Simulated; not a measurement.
The parent structure is AlAs in the zinc blende structure (space group F-43m, No. 216; a = 5.678 Å).

Levels (PAW): r2SCAN (500 eV, scalar-relativistic without spin-orbit coupling); HSE06+SOC (420 eV, spin-orbit coupling included).

The geometry is relaxed with r2SCAN.

| Quantity | Result |
|---|---|
| r2SCAN valence-band top at Γ | 0.00, 0.00, 0.00 eV |
| r2SCAN lowest conduction level above the VBM at special points | X 1.82 eV; L 2.62 eV; Γ 2.63 eV |

With HSE06+SOC at the same geometry, the valence-band top at Γ (three highest Kramers pairs, from the VBM) goes from 0.00, 0.00, 0.00 eV to 0.00, 0.00, -0.32 eV; the lowest conduction level above the VBM at special points becomes X 1.99 eV; L 2.79 eV; Γ 2.77 eV (r2SCAN: X 1.82 eV; L 2.62 eV; Γ 2.63 eV). The threefold valence maximum splits by Δso ≈ 0.32 eV.

Single points use the geometry relaxed with r2SCAN. HSE06 was sampled on its mesh, a few special points and the semilocal edge points, so its gap is an upper bound. The spin-orbit shifts are approximate. The levels and masses belong to the bands next to the band gap. Whether these cells are dynamically stable was not tested.
